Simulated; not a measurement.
# A computed series for Mg2FeH6: element substitutions

Consider Mg$_{2}$FeH$_{6}$ (space group Fm-3m, No. 225; a = 6.359 Å; non-magnetic).

Each row replaces one element on all its sites; cell and atoms are relaxed.

Calculations: r2SCAN, PAW, 500 eV (no spin-orbit coupling).

Candidates:
(a) Mg → Si
(b) H → C
(c) Fe → As

For the base:

```
Property               Value
-------------------  -------
Lattice parameter a  6.359 Å
```

Task: Order them by lattice parameter a, lowest first.

Result: (a) Mg → Si (6.335 Å), (b) H → C (6.762 Å), (c) Fe → As (7.214 Å)

The magnetic state is the one reached from the starting moments; the real material's order can differ, and small cells can't hold many antiferromagnetic ones. No phonon test of stability was made. As relaxed here, FeSi2H6, Mg2FeC6 and Mg2AsH6 are hypothetical phases, not in the database extracts checked. Starting moments died away, wholly or in part, for Mg → Si, the base and H → C; another magnetic solution may exist. Spin-polarised in the final run: Mg2FeC6; the other runs are not. An odd electron count without spin: Mg2AsH6.
